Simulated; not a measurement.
```
CELL_PARAMETERS angstrom
      4.69824     0.00000     0.00000
     -2.34912     4.06879     0.00000
      0.00000     0.00000    30.81840
ATOMIC_POSITIONS crystal
  Hg 0.00000 0.00000 0.99993
  Te 0.00000 0.00000 0.09377
  Hg 0.66667 0.33333 0.12508
  Te 0.66667 0.33333 0.21844
  Hg 0.33333 0.66667 0.24974
  Te 0.33333 0.66667 0.34356
  Hg 0.66667 0.33333 0.37492
  Te 0.66667 0.33333 0.46867
  Hg 0.33333 0.66667 0.50002
  Te 0.33333 0.66667 0.59377
  Hg 0.66667 0.33333 0.62512
  Te 0.66667 0.33333 0.71887
  Hg 0.33333 0.66667 0.75021
  Te 0.33333 0.66667 0.84399
  Hg 0.66667 0.33333 0.87527
  Te 0.66667 0.33333 0.96863
```

All values below come from PBE (plane waves to 420 eV, PAW). Scalar-relativistic, without spin–orbit coupling; with elements this heavy it can move edges by tenths of an eV. Its k-point mesh 12×12×2, Fermi–Dirac width 0.01 eV.

Which polytype is this, and how does it compare with the cubic form?

HgTe 8H (hchhhhhc), stacking ACBCBCBC, hexagonality 75 %, space group P3m1 (a stacking that need not occur in nature); +6.5 meV/atom against 3C, layer spacing over a = 0.8199 (ideal 0.8165).
